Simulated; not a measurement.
We consider L1₀ (CuAu-type) PtMn, described by PBE (plane waves, PAW).

Numerical settings: plane-wave cutoff 500 eV, spin-polarised start, scalar-relativistic PAW data made under PBE.

Computed at the level's own relaxed cell.

### Question
What does this level give for the volume per atom, equilibrium lattice constant a and c axis length?

### Answer

- volume per atom = 15.10 Å³/atom
- equilibrium lattice constant a = 2.932 Å
- c axis length = 3.513 Å

Note: the magnetic order was assumed, not searched for or taken from measurement.

Spin–orbit coupling is not included.

The computed numbers hold no vibrational or temperature effects.

The result took about 3 core-minutes (a rough figure).
